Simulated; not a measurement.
Defect: S-vacancy pair (S on one host N site, one N site vacant) in zinc-blende BN, neutral cell. The step: the S atom itself jumps into the vacancy (S-vacancy distance between ideal sites 2.56 Å throughout); the atom moves 2.22 Å along (0.00, 0.43, -0.43) of the unit cell; the moving atom starts with neighbours 2 B at 1.80, B at 1.85, B at 1.94 Å and ends with 2 B at 1.80, B at 1.85, B at 1.94 Å. DFT values are from the program (plane-wave PAW, 420 eV unless said) in a cell of 64 host sites, spin-restricted, static, with no finite-size correction. The charge state is imposed; whether it is stable for some Fermi level was not computed. Forms of the defect that were not tried may lie lower. For the PBE band: the program found a first-order saddle point.

```
Level                                                                           Forward barrier (eV)  Cost of the band or of the saddle's single point
------------------------------------------------------------------------------  --------------------  ------------------------------------------------
CHGNet universal potential (has no charge state), its own band                                  1.57                                                 -
PBE, a 2×2×2 k-point mesh shifted by half a step, band relaxed                                  4.55                           roughly 40 core-minutes
PBE, a 3×3×3 k-point mesh shifted by half a step, same geometries                               4.54                      very roughly 60 core-seconds
r2SCAN at 500 eV, a 2×2×2 k-point mesh shifted by half a step, same geometries            (withheld)                    around 50 core-seconds (rough)
```

Complete the blanks.


- r2SCAN at 500 eV, a 2×2×2 k-point mesh shifted by half a step, same geometries, Forward barrier (eV): 4.88

The program is a quantum-chemistry and plane-wave code.
